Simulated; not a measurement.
Starting structure for Au on the 1x1 (100) surface of monoclinic HfO2 (cut with top plane 2 O), one in a 1x1 cell, started at the site 'top O'.

Host crystal: monoclinic HfO2, with a band gap (PBE, scalar-relativistic without spin-orbit coupling).

```
CELL_PARAMETERS angstrom
      5.21201     0.00000     0.00000
      0.00000     5.35246     0.00000
      0.00000     0.00000    28.50000
ATOMIC_POSITIONS crystal
  O  0.18629 0.86339 0.33630
  O  0.31371 0.36339 0.33630
  Hf 0.07292 0.16028 0.37287
  Hf 0.42708 0.66028 0.37287
  O  0.73895 0.90072 0.39944
  O  0.76105 0.40072 0.39944
  O  0.24321 0.43921 0.42373
  O  0.25679 0.93921 0.42373
  Hf 0.55357 0.17504 0.45058
  Hf 0.94643 0.67504 0.45058
  O  0.66702 0.50181 0.48738
  O  0.83298 0.00181 0.48738
  O  0.16702 0.67450 0.51262
  O  0.33298 0.17450 0.51262
  Hf 0.05357 0.00128 0.54942
  Hf 0.44643 0.50128 0.54942
  O  0.74321 0.73711 0.57627
  O  0.75679 0.23711 0.57627
  O  0.23895 0.27559 0.60056
  O  0.26105 0.77559 0.60056
  Hf 0.57292 0.01603 0.62713
  Hf 0.92708 0.51603 0.62713
  O  0.68629 0.31293 0.66370
  O  0.81371 0.81293 0.66370
  Au 0.68629 0.31293 0.73669
```

The numbers are results of PBE (plane waves to 420 eV, PAW), not measurements.

Model: 25-atom slab, 9.3 Å thick at the start under the adsorbate (thin: gaps and levels are the slab's own), 4x4x1 mesh, Fermi-Dirac 0.01 eV, dipole correction, 12 atoms held, the rest relaxed; no symmetry held; spin-polarised, no spin-orbit, no U, no dispersion correction. Held atoms (counted from 1): 1, 2, 3, 4, 5, 6, 7, 8, 9, 10, 11, 12.

Q: Which atoms move most when this structure relaxes, how far, and what energy is gained?

A: the energy falls by 1.14 eV. The run ends with a moment of 1.0 μB a cell. At the end it is bonded to 2 Hf + O. In PBE it is, or lies within 0.03 eV of, the lowest of the starts that converged. Moves over a fifth of the largest (Å, atoms counted from 1):

```tsv
atom	Δx	Δy	Δz
Au25	-1.93	0.79	-1.00
```

Path of the relaxation:

```csv
step,E − E_final (eV),largest force component (eV/Å)
1,1.138,1.310
4,0.952,0.159
8,0.676,0.473
11,0.409,0.295
14,0.231,0.165
17,0.071,0.235
21,0.003,0.151
24,0.000,0.024
```
